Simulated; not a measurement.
For antifluorite Na₂O, PBE (PAW) gives:

```
Property                              Value
-----------------------------  ------------
lattice parameter a                 5.591 Å
bulk modulus B0                    45.4 GPa
cohesive energy                2.96 eV/atom
band gap at the measured cell       1.98 eV
```

What does r²SCAN (plane waves, PAW) give for the same quantities?


- lattice constant a: 5.497 Å (decreases by 1.7 %)
- bulk modulus: 52.5 GPa (increases by 16 %)
- cohesive energy: 3.02 eV/atom (grows by 0.06 eV/atom)
- band gap at the measured cell: 2.51 eV (rises by 0.53 eV)

For comparison: lattice constant a 5.55 Å (measured, room temperature, no zero-point or thermal correction; as tabulated in Shukla et al. (1998), arXiv:cond-mat/9803380); cohesive energy 3.05 ± 0.03 eV/atom (worked out here from tabulated enthalpies at 298 K, copied from a table, unchecked, brought to a static lattice with a Debye model, atoms in their spin–orbit ground levels; inputs from the CRC Handbook).

Changes are worked out from the printed values.

Unless a cell is named, each level is at its own relaxed cell (PBE 14.56, r²SCAN 13.85 Å³/atom).

Density-functional gaps are differences of (generalised) Kohn–Sham levels.

The program's density-functional and Hartree–Fock values are scalar-relativistic unless marked +SOC, with PAW data made under PBE.

The program is a code for electronic structure.
